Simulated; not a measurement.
## YN: stress against strain

YN (rock salt, Fm-3m, 13.996 Å³/atom at rest, cube axes along x, y and z) under a strain ε along a cube axis (axis z), the other axes held. LDA in a plane-wave DFT program (PAW, default set), 420 eV, 12×12×12 Γ-centred mesh, Fermi-Dirac smearing 0.05 eV; ions are relaxed within the symmetry of each cell. Stress is positive for a compressed cell.

Here s stands for strain and y for stress zz.

| strain (%) | stress zz (GPa) |
|---|---|
| -1.50 | 6.16 |
| -1.00 | 3.98 |
| -0.50 | 1.93 |
| 0.00 | 0.00 |
| 0.50 | -1.82 |
| 1.00 | -3.53 |
| 1.50 | -5.14 |
| 3.00 | ? |

Taking a straight line for y over the 7 complete rows: Means: s 0, y 0.226. About the means, the sum of products is -26.335 and the sum of squares of s is 7.0000; the slope is their ratio. Least squares gives y = 0.226 - 3.7621·s. Residuals (row less fit): 0.291, -0.008, -0.177, -0.226, -0.165, 0.006, 0.277; standard error 0.233 (degrees of freedom: 5). The slope gives the elastic constant C11 = 376 ± 9 GPa.

### Question
Estimate the missing y (s = 3.00); what did the run itself give?

### Answer
y = 0.226 - 3.7621 × 3.0 = -11.060 GPa. The calculation gives -9.39 GPa, 1.670 GPa above the prediction (10.7 % of the range of y in the table once this row is filled in). The row lies outside the fitted rows, so this is an extrapolation. From the scatter of the fitted rows alone, a prediction at this place has a standard error of 0.363 GPa, so the miss is 4.6 times that.

One order more, fitted to all 13 runs of the series, follows each within 0.06, so the miss is the next term of a smooth law. This level leaves no gap over 0.05 eV at strain -1.50, -1.00, -0.50, 0.00, 0.50, 1.00, 1.50, 3.00, where the mesh may be coarse. Rows are the converged runs of the series near zero and its far end; series whose fitted rows scatter by over a few per cent of the range, as at a crossing or softening among them, aren't shown in this form. Most that stay on the fit to the last digits aren't either.
